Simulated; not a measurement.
The starting structures come from a database of crystals and need not be the phases stable at ambient conditions.

By PBEsol, the system below comes out a metal.

A figure of merit of an interconnect metal is its ballistic conductance per area.

Consider the following.

```
PdTi
1.0
    2.71959     0.00000     0.00000
    0.00000     4.47904     0.00000
    0.00000     0.00000     4.77826
Ti Pd
2 2
Direct
  0.00000   0.25000   0.70248
  0.00000   0.75000   0.29752
  0.50000   0.25000   0.18660
  0.50000   0.75000   0.81340
```

Space group of this cell: Pmma. The cell is strained (all lengths scaled by 0.98); by PBEsol its mean pressure is 7.2 GPa.

The current flows along the normal of the first two printed cell vectors. No spin-orbit coupling; the value is a mean over 0.1 eV about the Fermi level.

Question: Give the ballistic conductance per area that PBEsol run with an electronic-structure code yields.

Answer: 0.86 × 10¹⁵ S/m² for both spins.
